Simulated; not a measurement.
Start of a relaxation of (GaAs)13/(InAs)7 zinc blende (001) superlattice on GaAs:

```
CELL_PARAMETERS angstrom
      4.06417     0.00000     0.00000
      0.00000     4.06417     0.00000
      0.00000     0.00000    60.03186
ATOMIC_POSITIONS crystal
  Ga 0.00000 0.00000 0.00000
  As 0.50000 0.00000 0.02391
  Ga 0.50000 0.50000 0.04782
  As 0.00000 0.50000 0.07173
  Ga 0.00000 0.00000 0.09565
  As 0.50000 0.00000 0.11956
  Ga 0.50000 0.50000 0.14347
  As 0.00000 0.50000 0.16738
  Ga 0.00000 0.00000 0.19129
  As 0.50000 0.00000 0.21520
  Ga 0.50000 0.50000 0.23911
  As 0.00000 0.50000 0.26302
  Ga 0.00000 0.00000 0.28694
  As 0.50000 0.00000 0.31085
  Ga 0.50000 0.50000 0.33476
  As 0.00000 0.50000 0.35867
  Ga 0.00000 0.00000 0.38258
  As 0.50000 0.00000 0.40649
  Ga 0.50000 0.50000 0.43040
  As 0.00000 0.50000 0.45431
  Ga 0.00000 0.00000 0.47823
  As 0.50000 0.00000 0.50214
  Ga 0.50000 0.50000 0.52605
  As 0.00000 0.50000 0.54996
  Ga 0.00000 0.00000 0.57387
  As 0.50000 0.00000 0.59778
  In 0.50000 0.50000 0.62480
  As 0.00000 0.50000 0.65183
  In 0.00000 0.00000 0.67885
  As 0.50000 0.00000 0.70587
  In 0.50000 0.50000 0.73289
  As 0.00000 0.50000 0.75991
  In 0.00000 0.00000 0.78694
  As 0.50000 0.00000 0.81396
  In 0.50000 0.50000 0.84098
  As 0.00000 0.50000 0.86800
  In 0.00000 0.00000 0.89502
  As 0.50000 0.00000 0.92204
  In 0.50000 0.50000 0.94907
  As 0.00000 0.50000 0.97609
```

All values below come from PBE (plane waves to 420 eV, PAW). No spin–orbit coupling. Its k-point mesh 8×8×1, Fermi–Dirac width 0.01 eV.

Held fixed: cell quantities a, b, angles; free forces relaxed under 0.02 eV/Å.

Task: What does it relax into, and how much energy is released?

Result: The energy falls by 0.068 eV, and the end has space group P-4m2, which the start had and the run cannot lower.

```
CELL_PARAMETERS angstrom
      4.06417     0.00000     0.00000
      0.00000     4.06417     0.00000
      0.00000     0.00000    60.57660
ATOMIC_POSITIONS crystal
  Ga 0.00000 0.00000 0.00221
  As 0.50000 0.00000 0.02593
  Ga 0.50000 0.50000 0.04965
  As 0.00000 0.50000 0.07335
  Ga 0.00000 0.00000 0.09707
  As 0.50000 0.00000 0.12078
  Ga 0.50000 0.50000 0.14451
  As 0.00000 0.50000 0.16824
  Ga 0.00000 0.00000 0.19198
  As 0.50000 0.00000 0.21571
  Ga 0.50000 0.50000 0.23945
  As 0.00000 0.50000 0.26319
  Ga 0.00000 0.00000 0.28694
  As 0.50000 0.00000 0.31068
  Ga 0.50000 0.50000 0.33442
  As 0.00000 0.50000 0.35816
  Ga 0.00000 0.00000 0.38190
  As 0.50000 0.00000 0.40563
  Ga 0.50000 0.50000 0.42936
  As 0.00000 0.50000 0.45309
  Ga 0.00000 0.00000 0.47680
  As 0.50000 0.00000 0.50052
  Ga 0.50000 0.50000 0.52422
  As 0.00000 0.50000 0.54794
  Ga 0.00000 0.00000 0.57166
  As 0.50000 0.00000 0.59516
  In 0.50000 0.50000 0.62272
  As 0.00000 0.50000 0.65006
  In 0.00000 0.00000 0.67742
  As 0.50000 0.00000 0.70481
  In 0.50000 0.50000 0.73218
  As 0.00000 0.50000 0.75956
  In 0.00000 0.00000 0.78694
  As 0.50000 0.00000 0.81431
  In 0.50000 0.50000 0.84170
  As 0.00000 0.50000 0.86907
  In 0.00000 0.00000 0.89645
  As 0.50000 0.00000 0.92381
  In 0.50000 0.50000 0.95115
  As 0.00000 0.50000 0.97871
```
